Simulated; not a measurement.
Response to strain in ZnF2

Take ZnF2 in the rutile structure (space group P4_2/mnm, No. 136) as the base.

ZnF2 is taken in the tetragonal space group P4₂/mnm (No. 136), the rutile structure, Pearson symbol tP6. Conventional cell: a = 4.717 Å, b = 4.717 Å, c = 3.129 Å, α = 90.00°, β = 90.00°, γ = 90.00°. Zn on 2a is coordinated by 6 F at 2.027–2.040 Å (octahedral). F on 4f is surrounded by 3 Zn at 2.027–2.040 Å (trigonal planar). (Neighbours: up to the widest gap in distance over summed covalent radii, below 1.35, at either atom; cation-cation and far metal-metal contacts left out.)

Strains are applied to the cell and any free atomic positions relax.

Computed with Kohn–Sham DFT with the PBEsol functional, run with PAW and 420 eV plane waves, no spin-orbit coupling.

Notes on the quantities. energy relative to the base: free energy F.

```tsv
isotropic strain (%)	energy relative to the base (meV/atom)
-3	37.3
-2.4	?
-1.8	12.8
-1.2	5.5
-0.6	1.4
0	0.0
```

Fit ΔE = Aε² + Bε³ (ε in %) to the rows shown and predict the withheld row.

Least squares on the printed values gives A = 3.65 and B = -0.17 meV/atom (largest residual 0.1 meV/atom); this predicts 23.3 meV/atom, and the run gives 23.3 meV/atom, in agreement.

No phonon test of stability was made.
